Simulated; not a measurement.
**Pressure series in GaN**

Base system: GaN (space group Pnma, No. 62; a = 6.065 Å, b = 3.295 Å, c = 5.409 Å).

Cell and atoms are relaxed at each pressure.

The values are results of DFT with PBE, PAW potentials and a 420 eV plane-wave cutoff, without spin-orbit coupling, not measurements.

```csv
P (GPa),V (Å³/atom)
-2.00,13.742
-1.00,13.626
0.30,13.480
0.69,13.434
1.50,13.340
3.00,13.163
5.00,12.903
7.50,12.506
10.00,11.928
```

A third-order Birch–Murnaghan fit to these points gives V₀ = 13.51 Å³/atom, B₀ = 120 GPa and B₀′ = -3.2. At P = 10 GPa the volume is 88.3 % of V₀. The negative B₀′ is unusual: this phase softens on compression, as its a axis shrinks to 5.25 Å at 10 GPa while c grows to 5.57 Å. The fit parameters therefore depend on the pressure range and don't carry over to other phases of GaN.

Each relaxation kept the symmetry of its starting cell; stability was not tested. GaN in this structure type is a model phase that may not exist. This is not the ambient-pressure structure of GaN.
